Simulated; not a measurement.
Terminations of the (111) surface of fcc Ag, measured from the surface 'clean 1x1'. Atoms come from or go to: Ag: fcc Ag, Al: fcc Al, Bi: rhombohedral Bi, C: graphite, Co: hcp Co, ferromagnetic, Ga: alpha gallium, In: tetragonal indium, Ir: fcc Ir, Mn: fcc-type Mn, layered antiferromagnet, Ni: fcc Ni, ferromagnetic, Pb: fcc Pb, Re: hcp Re, W: bcc W. ΔE is the energy of forming the row's surface from that one (negative: more stable at these reservoirs); the vacuum level's shift is aligned on the shared bottom. No zero-point or thermal terms. These are constructed structures in small cells; real faces may alloy, dewet or reconstruct in larger ones, and not all known structures of the face are among them. Slabs of about 12 Å, Fermi-Dirac smearing of 0.1 eV. Bottom of the slabs: a bare face, its two planes held. Relaxed from the named starts with such symmetry as they have, on meshes of like density; energies extrapolated to zero smearing; spin only where a row says so; no spin-orbit coupling, no U. Brackets mark spin-polarised runs, whose order is one that fits the cell. A dash marks a value that is undefined for that row (no clear gap, or no work function of a gapped slab) or was not read reliably on its mesh.

Computed with PBE (plane waves to 420 eV, PAW).

| surface | atoms added per 1x1 | ΔE per 1x1 (eV) | shift of the vacuum level (eV) | work function (eV) |
|---|---|---|---|---|
| a layer of Ir in place of the second plane | -1 Ag, +1 Ir | (withheld) | 0.25 | 4.66 |
| a layer of Mn in place of the second plane [spin, 4.0 μB a cell] | -1 Ag, +1 Mn | 0.70 | -0.22 | 4.23 |
| a pseudomorphic layer of Re in the host's stacking | +1 Re | (withheld) | 1.20 | 5.66 |
| a layer of Ni in place of the third plane [spin, 0.2 μB a cell] | -1 Ag, +1 Ni | (withheld) | -0.02 | 4.40 |
| (√3x√3)R30° layer of C, one a cell, on the site that continues the host's stacking | +0.333 C | 1.40 | 0.91 | 5.32 |
| a layer of Co in place of the second plane [spin, 1.8 μB a cell] | -1 Ag, +1 Co | 1.11 | -0.24 | 4.21 |
| (√3x√3)R30° layer of Bi, one a cell, on the site that continues the host's stacking | +0.333 Bi | 0.07 | -0.18 | 4.23 |
| a layer of In in place of the third plane | -1 Ag, +1 In | 0.31 | 0.10 | 4.56 |
| a pseudomorphic layer of W in the other hollow | +1 W | (withheld) | 1.12 | 5.56 |
| p(2x2) layer of Pb, one a cell, on the site that continues the host's stacking | +0.25 Pb | 0.05 | -0.64 | 3.79 |
| a pseudomorphic layer of Al in the host's stacking | +1 Al | -0.01 | -0.17 | 4.26 |
| a pseudomorphic layer of Ga in the host's stacking | +1 Ga | -0.15 | -0.15 | 4.27 |

Problem. Some entries are withheld; supply them.

Solution. 
- a layer of Ir in place of the second plane, ΔE per 1x1 (eV): 1.04
- a pseudomorphic layer of Re in the host's stacking, ΔE per 1x1 (eV): 2.31
- a layer of Ni in place of the third plane [spin, 0.2 μB a cell], ΔE per 1x1 (eV): 0.67
- a pseudomorphic layer of W in the other hollow, ΔE per 1x1 (eV): 2.19
